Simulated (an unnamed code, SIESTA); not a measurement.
# Code comparison for Ni3Pb2Se2 (R-3m, 7 atoms in the cell)

Self-consistent single point.

```xyz
7
Lattice="2.8563 1.6491 4.8435 -2.8563 1.6491 4.8435 0.0000 -3.2982 4.8435" Properties=species:S:1:pos:R:3 pbc="T T T"
Ni     0.0000    -1.6491     2.4217
Ni     1.4282     0.8246     2.4217
Ni    -1.4282     0.8246     2.4217
Pb     0.0000     0.0000     0.0000
Pb     0.0000     0.0000     7.2652
Se     0.0000     0.0000    10.5002
Se     0.0000     0.0000     4.0302
```

Shared settings, as the unnamed code writes them: kpoints.mp_grid.grid = 4 4 4; magnetization.spin_orbit = true; scf.occupations.method = gaussian; scf.occupations.width = 0.1 eV. Potentials and cutoffs stand in the table.

| code | model | pressure (GPa) | largest force (eV/Å) | cutoff |
|---|---|---|---|---|
| unnamed code | PBEsol with spin-orbit coupling, PAW files made with PBE | -4.92 | 0.280 | default |
| SIESTA | GGA PBEsol with spin-orbit coupling, numerical atomic orbitals DZP, PseudoDojo PBEsol fully relativistic norm-conserving potentials (rewritten from UPF to PSML) | – | 0.636 | grid 400 Ry |

A dash marks a value that a program does not give, or that is left out as unsure.

The spread over the programs that give each value: largest force within 0.356 eV/Å.

SIESTA uses small atom-centred bases, whose incompleteness enters pressures, forces and empty levels differently from a plane-wave cutoff.

The starting cell comes from a database of computed structures (which also holds hypothetical and non-ambient phases and stackings), without a prior relaxation at this level.

Left out of this page: Elk (with a known weakness of the program).

Keys are those of the unnamed code.
